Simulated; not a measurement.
Abridged output:

```
Pseudopotential: In, paw, valence charge 13
Pseudopotential: As, paw, valence charge 15
Crystal: 8 atoms, lattice volume = 238.082 Å³
Basis set: ecut = 500 eV, 5987 PW (Γ), exchange–correlation on 128×128×432 points (64 copies of the dense FFT grid, shifted against one another)
Bands: 64, of which v1, the nominal top of the filled ones, is band 56 counted from 1 (55 counted from 0)
Symmetry: 24 space group operations
k-points: 63 of 676
Functional: x = r2scan, c = r2scan + rvv10(b = 11.95, C = 0.0093); τ floored in thin density (d = 2e-4 eV/Å³)
SCF iter   1: F=—  HF=-41893.885131 eV  |F-HF|=—  |Δ(HF+E_count)|=         —  Δρ=6.13e-3  dr2=5.90e-2  dr2_τ=2.67e-2  ethr=1.77e-3  ⟨swp⟩=6.3  Hψ=15807  notcnv=0
SCF iter   2: F=—  HF=-41893.928297 eV  |F-HF|=—  |Δ(HF+E_count)|=   4.32e-2  Δρ=3.02e-3  dr2=3.55e-2  dr2_τ=3.84e-4  ethr=5.27e-5  ⟨swp⟩=3.0  Hψ=8948  notcnv=0  defer=119
SCF 1 converged in 9 iterations: F = -41893.907600 eV  dr2 = 1.53e-11
SCF converged after 9 iterations
Free energy (F): -41893.907600 eV
Internal energy: -41893.903847 eV  (E = F + TS)
E sigma→0 (E₀):  -41893.905724 eV
Entropy (-TS):   -0.003753 eV (-0.469 meV/atom)
Fermi energy:    7.163923 eV
--- Forces (eV/Å), atoms counted from 1 ---
  atom   1  In     0.00000000     0.00000000    -0.00162899
  atom   2  In    -0.00000000    -0.00000000    -0.00162899
  atom   3  In    -0.00000000    -0.00000000     0.00162899
  atom   4  In     0.00000000     0.00000000     0.00162899
  atom   5  As    -0.00000000     0.00000000     0.00228930
  atom   6  As    -0.00000000    -0.00000000     0.00228930
  atom   7  As     0.00000000    -0.00000000    -0.00228930
  atom   8  As     0.00000000     0.00000000    -0.00228930
--- Stress (GPa, compression-positive) ---
       -0.002263       0.000000       0.000000
        0.000000      -0.002263       0.000000
        0.000000       0.000000       0.017816
  P = ⅓ Tr σ = 0.0044 GPa (0.044 kbar)
```

Q: What was computed, and what are the main results?

A: InAs (space group P6_3/mmc, No. 194; a hypothetical phase, not in the database extracts checked; layered, stacked along the Cartesian z axis), 8 atoms in the cell, with r2SCAN+rVV10 (plane waves to 500 eV, PAW, no spin-orbit coupling). The last SCF converged to F = -41893.907600 eV, or -5236.7384 eV per atom, at a pressure of 0.00 GPa. The total energy compares only with runs of the same code, potentials and settings.

No symmetry-breaking start was tried, so stability is untested. The final runs are not spin-polarised. The cell is InSe, after this change: Se → As; the result is a hypothetical phase, not in the database extracts checked. InAs changed shape or symmetry markedly on relaxing and may have left the parent's structure type.
